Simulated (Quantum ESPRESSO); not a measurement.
Worked example: self-consistent single point of ZrGeSe (P4/nmm, 6 atoms in the cell) in Quantum ESPRESSO

Method: LDA (PZ), PSlibrary PAW (LDA) pseudopotentials (plane waves; Quantum ESPRESSO 7.5).

Input as run:

```fortran
&CONTROL
 calculation = 'scf'
 prefix = 'zrgese'
 outdir = './tmp/'
 pseudo_dir = './'
 tprnfor = .true.
 tstress = .true.
/
&SYSTEM
 ibrav = 6
 celldm(1) = 6.861274305
 celldm(3) = 2.25003181091
 nat = 6
 ntyp = 3
 ecutwfc = 55
 ecutrho = 330
 occupations = 'smearing'
 smearing = 'gauss'
 degauss = 0.0073499
/
&ELECTRONS
 conv_thr = 1.0d-10
/
ATOMIC_SPECIES
Zr    91.2240  Zr.pz-spn-kjpaw_psl.1.0.0.UPF
Ge    72.6300  Ge.pz-n-kjpaw_psl.1.0.0.UPF
Se    78.9710  Se.pz-n-kjpaw_psl.1.0.0.UPF
ATOMIC_POSITIONS {crystal}
Zr    0.000000000    0.500000000    0.739010000
Zr    0.500000000    0.000000000    0.260990000
Ge    0.000000000    0.000000000    0.000000000
Ge    0.500000000    0.500000000    0.000000000
Se    0.500000000    0.000000000    0.622450000
Se    0.000000000    0.500000000    0.377550000
K_POINTS {automatic}
6 6 3  0 0 0
```

Log, with long lists cut:

```
     file Zr.pz-spn-kjpaw_psl.1.0.0.UPF: wavefunction(s)  4S 4P renormalized
     file Se.pz-n-kjpaw_psl.1.0.0.UPF: wavefunction(s)  4S renormalized
     G-vector sticks info
     --------------------
     sticks:   dense  smooth     PW     G-vecs:    dense   smooth      PW
     Sum        1229     829    241                73549    39997    6503

     bravais-lattice index     =            6
     lattice parameter (alat)  =       6.8613  a.u.
     unit-cell volume          =     726.7801 (a.u.)^3
     number of atoms/cell      =            6
     number of atomic types    =            3
     number of electrons       =        44.00
     number of Kohn-Sham states=           26
     kinetic-energy cutoff     =      55.0000  Ry
     charge density cutoff     =     330.0000  Ry
     scf convergence threshold =      1.0E-10
     mixing beta               =       0.7000
     number of iterations used =            8  plain     mixing
     Exchange-correlation= SLA  PZ   NOGX NOGC
                           (   1   1   0   0   0   0   0)

     crystal axes: (cart. coord. in units of alat)
               a(1) = (   1.000000   0.000000   0.000000 )
               a(2) = (   0.000000   1.000000   0.000000 )
               a(3) = (   0.000000   0.000000   2.250032 )

     reciprocal axes: (cart. coord. in units 2 pi/alat)
               b(1) = (  1.000000  0.000000  0.000000 )
               b(2) = (  0.000000  1.000000  0.000000 )
               b(3) = (  0.000000  0.000000  0.444438 )

     ./Zr.pz-spn-kjpaw_psl.1.0.0.UPF
     Pseudo is Projector augmented-wave + core cor, Zval = 12.0
     Shape of augmentation charge: PSQ
     Using radial grid of 1225 points,  6 beta functions with:
     Q(r) pseudized with 0 coefficients

     ./Ge.pz-n-kjpaw_psl.1.0.0.UPF
     Pseudo is Projector augmented-wave + core cor, Zval =  4.0
     Shape of augmentation charge: PSQ
     Using radial grid of 1207 points,  4 beta functions with:
     Q(r) pseudized with 0 coefficients

     ./Se.pz-n-kjpaw_psl.1.0.0.UPF
     Pseudo is Projector augmented-wave + core cor, Zval =  6.0
     Shape of augmentation charge: PSQ
     Using radial grid of 1211 points,  4 beta functions with:
     Q(r) pseudized with 0 coefficients

     atomic species   valence    mass     pseudopotential
     Zr               12.00    91.22400     Zr( 1.00)
     Ge                4.00    72.63000     Ge( 1.00)
     Se                6.00    78.97100     Se( 1.00)

     16 Sym. Ops., with inversion, found ( 8 have fractional translation)

   Cartesian axes

     site n.     atom                  positions (alat units)
         1        Zr     tau(   1) = (   0.0000000   0.5000000   1.6627960  )
         2        Zr     tau(   2) = (   0.5000000   0.0000000   0.5872358  )
         3        Ge     tau(   3) = (   0.0000000   0.0000000   0.0000000  )
         4        Ge     tau(   4) = (   0.5000000   0.5000000   0.0000000  )
         5        Se     tau(   5) = (   0.5000000   0.0000000   1.4005323  )
         6        Se     tau(   6) = (   0.0000000   0.5000000   0.8494995  )

     number of k points=    20  Gaussian smearing, width (Ry)=  0.0073
                       cart. coord. in units 2pi/alat
        k(    1) = (   0.0000000   0.0000000   0.0000000), wk =   0.0185185
        k(    2) = (   0.0000000   0.0000000   0.1481461), wk =   0.0370370
        k(    3) = (   0.0000000   0.1666667   0.0000000), wk =   0.0740741
   [... 17 lines left out ...]

     Dense  grid:    73549 G-vectors     FFT dimensions: (  40,  40,  90)

     Smooth grid:    39997 G-vectors     FFT dimensions: (  36,  36,  75)

     Initial potential from superposition of free atoms

     starting charge      43.9950, renormalised to      44.0000

     Self-consistent Calculation

     iteration #  1     ecut=    55.00 Ry     beta= 0.70
     Davidson diagonalization with overlap
     ethr =  1.00E-02,  avg # of iterations =  1.9

     Threshold (ethr) on eigenvalues was too large:
     Diagonalizing with lowered threshold

     Davidson diagonalization with overlap
     ethr =  3.94E-04,  avg # of iterations =  2.0

     total energy              =   -1281.10429722 Ry
     estimated scf accuracy    <       0.18343996 Ry

     iteration #  2     ecut=    55.00 Ry     beta= 0.70
     Davidson diagonalization with overlap
     ethr =  4.17E-04,  avg # of iterations =  5.6

     total energy              =   -1280.97317938 Ry
     estimated scf accuracy    <       1.48767512 Ry

     iteration #  3     ecut=    55.00 Ry     beta= 0.70
     Davidson diagonalization with overlap
     ethr =  4.17E-04,  avg # of iterations =  4.5

     total energy              =   -1281.19626755 Ry
     estimated scf accuracy    <       0.01027157 Ry

   [... 7 blocks of this kind left out ...]

     iteration # 11     ecut=    55.00 Ry     beta= 0.70
     Davidson diagonalization with overlap
     ethr =  8.07E-11,  avg # of iterations =  4.4

     total energy              =   -1281.19860070 Ry
     estimated scf accuracy    <          6.0E-09 Ry

     iteration # 12     ecut=    55.00 Ry     beta= 0.70
     Davidson diagonalization with overlap
     ethr =  1.37E-11,  avg # of iterations =  2.8

     End of self-consistent calculation

          k = 0.0000 0.0000 0.0000 (  5009 PWs)   bands (ev):

   -36.7898 -36.7887 -14.9832 -14.9286 -14.8584 -14.8584 -14.8530 -14.8530
    -2.6960  -1.1447   0.1211   6.8398   7.4497   8.4939   8.8136   8.8136
     9.8768   9.8768  10.1976  10.8292  10.8292  11.8256  12.4078  12.7971
    13.7585  13.9204

          k = 0.0000 0.0000 0.1481 (  5000 PWs)   bands (ev):

   -36.7896 -36.7889 -14.9702 -14.9418 -14.8571 -14.8571 -14.8542 -14.8542
    -2.6295  -1.3090   0.2283   6.2585   8.5342   8.7067   8.8721   8.8721
     9.7307   9.7307  10.0333  10.6482  10.9036  10.9036  12.7220  13.1666
    13.7899  13.8862

   [... 18 blocks of this kind left out ...]

     the Fermi energy is    12.5031 ev

!    total energy              =   -1281.19860070 Ry
     estimated scf accuracy    <          6.8E-11 Ry
     smearing contrib. (-TS)   =      -0.00052806 Ry
     internal energy E=F+TS    =   -1281.19807264 Ry

     The total energy is F=E-TS. E is the sum of the following terms:
     one-electron contribution =     -25.52019199 Ry
     hartree contribution      =      37.72773201 Ry
     xc contribution           =     -62.68963689 Ry
     ewald contribution        =    -206.64673647 Ry
     one-center paw contrib.   =   -1024.06923930 Ry

     convergence has been achieved in  12 iterations

     Forces acting on atoms (cartesian axes, Ry/au):

     atom    1 type  1   force =     0.00000000    0.00000000   -0.01050136
     atom    2 type  1   force =     0.00000000    0.00000000    0.01050136
     atom    3 type  2   force =     0.00000000    0.00000000    0.00000000
     atom    4 type  2   force =     0.00000000    0.00000000    0.00000000
     atom    5 type  3   force =     0.00000000    0.00000000   -0.00617149
     atom    6 type  3   force =     0.00000000    0.00000000    0.00617149

     Total force =     0.017226     Total SCF correction =     0.000035

          total   stress  (Ry/bohr**3)                   (kbar)     P=       30.35
   0.00021582   0.00000000   0.00000000           31.75        0.00        0.00
   0.00000000   0.00021582   0.00000000            0.00       31.75        0.00
   0.00000000   0.00000000   0.00018732            0.00        0.00       27.56

   JOB DONE.
```

The run converged in 12 iterations.

The starting cell comes from a database of computed structures (which also holds hypothetical and non-ambient phases and stackings), without a prior relaxation at this level. Its lattice was rescaled by a random factor within 2.5 % of one. With a pressure of about 3 GPa the cell is away from its equilibrium volume at this level.

Cost on one core of a shared machine: roughly 2 min.
